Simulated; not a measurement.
Starting structure for HCl on the (101) surface of alpha cristobalite (a metastable polymorph) (every outer O closed by H; a constructed slab, bottom: O), one in a cell of 44 Å², started at the site 'top H'.

Host crystal: alpha cristobalite, with a band gap (PBE, scalar-relativistic without spin-orbit coupling).

```xyz
32
Lattice="5.0830 0.0000 0.0000 0.0000 8.7310 0.0000 0.0000 0.0000 29.0000" Properties=species:S:1:pos:R:3 pbc="T T T"
O      4.2710     1.4910    10.4466
O      0.9755     3.9965    10.4583
Si     4.0535     0.7948    11.9078
O      4.2018     7.9031    11.7427
Si     1.3863     4.7029    11.8996
O      2.5418     1.0563    12.4570
O      2.6709     5.6861    11.6953
O      0.1114     5.5418    12.4230
O      5.0913     1.4276    13.0032
Si     3.8761     6.4819    12.4676
O      1.7076     3.5381    12.9959
Si     1.5151     1.9488    13.3363
O      3.4583     6.7535    14.0110
O      1.8094     1.7361    14.9178
Si     3.3283     6.5399    15.6094
O      3.5897     4.9764    15.9652
Si     1.3626     2.0182    16.4586
O      1.8220     6.9760    16.0344
O      2.5386     2.8358    17.2303
O     -0.0098     2.8777    16.4842
O      4.3594     7.5357    16.3918
Si     3.8535     3.7884    17.0657
O      1.1350     0.5730    17.1991
Si     0.7653     7.7298    17.0113
O      4.1577     4.4227    18.5372
O      0.6940     6.9750    18.4818
H      4.8433     2.2818    10.4111
H      1.7093     3.8264     9.8477
H      4.7643     5.1881    18.5838
H      1.4644     7.0538    19.0639
Cl     1.4644     7.0538    21.1239
H      2.7144     7.0538    20.8239
```

The numbers are results of PBE with D3(BJ) dispersion (plane waves to 420 eV, PAW), not measurements.

Model: 32-atom slab, 9.2 Å thick at the start with caps and adatoms under the adsorbate (thin: gaps and levels are the slab's own), 4x3x1 mesh, Fermi-Dirac 0.01 eV, dipole correction, 15 atoms held, the rest relaxed; no symmetry held; no spin, no spin-orbit, no U. Held atoms (counted from 1): 1, 2, 3, 4, 5, 6, 7, 8, 9, 10, 11, 12, 13, 27, 28.

### Question
Which atoms move most when this structure relaxes, how far, and what energy is gained?

### Answer
the energy falls by 0.61 eV. At the end HCl has no covalent bond to the host but is hydrogen-bonded to it: its H points at a silanol O, and its Cl lies 2.17 Å from a hydroxyl H. In D3-corrected PBE it is, or lies within 0.03 eV of, the lowest of the starts that converged. Moves over a fifth of the largest (Å, atoms counted from 1):

| atom | Δx | Δy | Δz |
|---|---|---|---|
| H32 | 0.48 | -2.04 | -1.16 |
| Cl31 | 1.00 | -1.37 | -0.55 |

Path of the relaxation:

```json
[
 {"step": "1", "E − E_final (eV)": "0.608", "largest force component (eV/Å)": "1.094"},
 {"step": "4", "E − E_final (eV)": "0.341", "largest force component (eV/Å)": "0.374"},
 {"step": "7", "E − E_final (eV)": "0.252", "largest force component (eV/Å)": "0.418"},
 {"step": "10", "E − E_final (eV)": "0.174", "largest force component (eV/Å)": "0.395"},
 {"step": "14", "E − E_final (eV)": "0.050", "largest force component (eV/Å)": "0.133"},
 {"step": "17", "E − E_final (eV)": "0.015", "largest force component (eV/Å)": "0.248"},
 {"step": "20", "E − E_final (eV)": "0.001", "largest force component (eV/Å)": "0.096"},
 {"step": "23", "E − E_final (eV)": "0.000", "largest force component (eV/Å)": "0.011"}
]
```
